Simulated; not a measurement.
Mg2Si under load (space group R-3m), r2SCAN with spin-orbit coupling, rigid bands. Condition of this run: uniaxial stress along [111] of -2 GPa (compression positive) (the target of the relaxation). Band gap 0.39 eV, N_c = 1.39e19 cm⁻³ and N_v = 2.65e19 cm⁻³ at 300 K, conductivity masses of 0.274 mₑ (electrons) and 0.400 mₑ (holes). Take k_BT = 0.02585 eV.

**Question.** What built-in voltage has an abrupt junction with N_A = 1e17 and N_D = 1e17 cm⁻³, all dopants ionised?

**Answer.** V_bi = E_g/e − (k_BT/e) ln(N_c N_v/(N_A N_D)) = 0.39 − 0.02585 × 10.51 = 0.12 V, for the computed gap.

**Question.** A film of it is 5 nm thick. Estimate the confinement energies in an infinite well.

**Answer.** ħ²π²/(2m t²) = 0.376 eV·nm²/(m/mₑ × t²) gives 54.9 meV for electrons and 37.6 meV for holes, so the gap would widen to about 0.48 eV. Finite barriers and nonparabolic bands lower this, and with several valleys or bands the heaviest mass along the normal sets the lowest level, not this average.

**Question.** Find the intrinsic carrier density and the intrinsic Fermi level.

**Answer.** n_i = √(N_c N_v) exp(−E_g/2k_BT) = 1.92e19 × exp(−7.54) = 1.0e16 cm⁻³. The level lies (k_BT/2) ln(N_v/N_c) = 8 meV from mid-gap (positive towards the conduction band). Each 0.1 eV added to the gap lowers n_i by a factor of 6.9.

Rigid bands with the computed gap; masses take one relaxation time for all states.
